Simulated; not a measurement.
Consider a periodic stack without vacuum, alpha cristobalite (1 1 0) on BaZrS3 (0 1 0) (film strained to the substrate, started from cuts of the bulks and a machine-learned relaxation; slabs Ba8Zr6S20 and Si14O28, which can lie off the formulas): substrate slab Ba8Zr6S20, film Si14O28, surface cells [[0, -1], [1, 0]] and [[1, 0], [0, 1]], film strained by -1.0 and -0.4 %, outermost planes BaS/BaS and O/O as cut, which need not be the usual terminations and can put a slab off its formula. Its start:

```xyz
76
Lattice="7.0308 0.0000 0.0000 0.0000 7.1628 -0.0652 0.0000 0.3168 31.8389" Properties=species:S:1:pos:R:3 pbc="T T T"
Ba     0.1854     6.6721     6.1405
Ba     6.9720    -0.0988     1.1873
Ba     3.7564     3.7798     1.4343
Ba     3.5600     3.1384     6.2061
Zr     3.6039     7.0926     8.7235
Zr     0.0885     3.4973     8.7299
Zr     0.2109     3.3834     3.4944
Zr     3.6062     7.0642     3.5289
S      4.0904     7.1288     6.2359
S      3.2163     7.0318     1.1337
S      0.7037     3.1094     1.0972
S      6.7087     3.5328     6.2364
S      5.6862     5.6083     9.0586
S      1.5159     1.3780     8.4265
S      2.1708     4.9816     8.3949
S      5.0312     2.0490     9.0922
S      5.1802     1.8865     3.4703
S      2.1522     4.9761     4.0112
S      1.6496     1.4021     4.1573
S      5.6655     5.4363     3.4194
Ba     0.2410     6.8101    16.0191
Ba     7.0754     0.2886    11.3126
Ba     3.7008     3.9178    11.3129
Ba     3.4567     3.5258    16.3313
Zr     0.0909     3.5257    13.9245
Zr     3.7263     7.2065    13.9590
S      4.2191     7.4805    16.3562
S      3.1933     7.0571    11.2170
S      0.5750     3.4611    11.2175
S      6.7317     3.5581    16.3198
S      5.1650     2.0249    13.3614
S      2.1502     5.1536    14.0341
S      1.6648     1.5406    14.0483
S      5.6676     5.6138    13.4422
Si     1.5558     5.6805    19.3104
Si     4.9282     1.8828    19.4811
O      0.3592     4.8443    19.9561
O      1.9589     5.5268    17.8237
O      3.8531     2.8074    18.8548
O      6.4363     2.3399    19.8598
Si     1.8136     2.1506    22.8787
Si     5.2325     5.0855    22.8575
Si     3.4752     7.1496    21.2929
Si    -0.0326     3.5273    20.8422
O      0.5526     1.2985    23.4276
O      3.0112     1.1624    22.3730
O      4.0088     5.8634    22.1108
O      2.1974     6.6794    20.3773
O      5.8030     3.9310    21.8587
O      1.3120     3.0281    21.5963
O      6.4158     6.1358    23.2031
O      4.6356     0.5439    20.3422
Si     1.7171     5.8212    26.4348
Si     5.3290     1.5932    26.4788
Si     3.5051     3.6823    25.0458
Si    -0.0103     7.2244    24.2464
O      0.4934     5.0433    27.1815
O      2.9004     4.7709    26.0891
O      4.0680     2.4454    25.9299
O      2.3532     3.1478    24.0339
O      5.8685     0.5960    25.3236
O      1.2001     6.5342    25.0790
O      6.5265     2.5814    26.9845
O      4.7155     4.3725    24.2133
Si     1.4129     1.8611    29.8763
Si     5.0712     5.2262    29.9818
Si     3.4828     7.3793    28.4501
Si    -0.0402     3.7571    27.9993
O      0.3377     0.9363    30.5028
O      2.9209     1.4039    29.4977
O      3.8746     6.0623    29.3362
O      2.2876     6.9757    27.4336
O      5.7128     4.2273    28.9150
O      1.1202     3.1999    29.0153
O      5.4743     5.3798    31.4686
O      4.8274     0.7158    27.7612
```

The start was prepared with a machine-learned potential, and the result is one local minimum, with the in-plane cell held and forces under 0.04 eV/Å; the film can end far from its bulk form.

Method: PBE (plane waves to 420 eV, PAW). Spin–orbit coupling is left out; the runs are not spin-polarised; PBE gaps are too small against experiment. Its k-point mesh 3×3×1, Fermi–Dirac width 0.05 eV.

**Question.** Predict the relaxed interface.

**Answer.** 
```
Property                                                                                    Value
--------------------------------------------------------------------------------  ---------------
interface area                                                                            50.4 Å²
period                                                                                    31.27 Å
heights between the nearest atoms of the two slabs at the two interfaces          0.84 and 0.84 Å
Ba–O contacts across the interfaces within 1.22 times the sum of covalent radii    6, mean 2.73 Å
Ba–Si contacts across the interfaces within 1.22 times the sum of covalent radii   4, mean 3.53 Å
S–Si contacts across the interfaces within 1.22 times the sum of covalent radii    2, mean 2.10 Å
```
